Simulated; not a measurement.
A computed series for Nb: response to strain

Consider Nb in the bcc (W type) structure (space group Im-3m, No. 229; relaxed with 0.1 eV smearing).

```
Nb
1.0
   -1.65574     1.65574     1.65574
    1.65574    -1.65574     1.65574
    1.65574     1.65574    -1.65574
Nb
1
Direct
  0.00000   0.00000   0.00000
```

Cartesian axes are those of the cell as printed.

Strains are applied to the cell and any free atomic positions relax; under biaxial strain the out-of-plane vector relaxes too.

Method: Kohn–Sham DFT with the PBE functional, run with PAW and 420 eV plane waves, scalar-relativistic without spin-orbit coupling.

Notes on the quantities. energy relative to the base: free energy F.

```json
[
 {"biaxial strain, plane normal [001], relaxed out of plane (%)": "-3", "energy relative to the base (meV/atom)": "26.3"},
 {"biaxial strain, plane normal [001], relaxed out of plane (%)": "-2.5", "energy relative to the base (meV/atom)": "?"},
 {"biaxial strain, plane normal [001], relaxed out of plane (%)": "-2", "energy relative to the base (meV/atom)": "11.3"},
 {"biaxial strain, plane normal [001], relaxed out of plane (%)": "-1.5", "energy relative to the base (meV/atom)": "6.3"},
 {"biaxial strain, plane normal [001], relaxed out of plane (%)": "-1", "energy relative to the base (meV/atom)": "2.7"},
 {"biaxial strain, plane normal [001], relaxed out of plane (%)": "-0.5", "energy relative to the base (meV/atom)": "0.7"},
 {"biaxial strain, plane normal [001], relaxed out of plane (%)": "0", "energy relative to the base (meV/atom)": "0.0"}
]
```

**Question.** Fit ΔE = Aε² + Bε³ (ε in %) to the rows shown and predict the withheld row.

**Answer.** Least squares on the printed values gives A = 2.64 and B = -0.093 meV/atom (largest residual 0.0 meV/atom); this predicts 18.0 meV/atom, and the run gives 18.0 meV/atom, in agreement.

No phonon test of stability was made. All final runs are without spin polarisation.
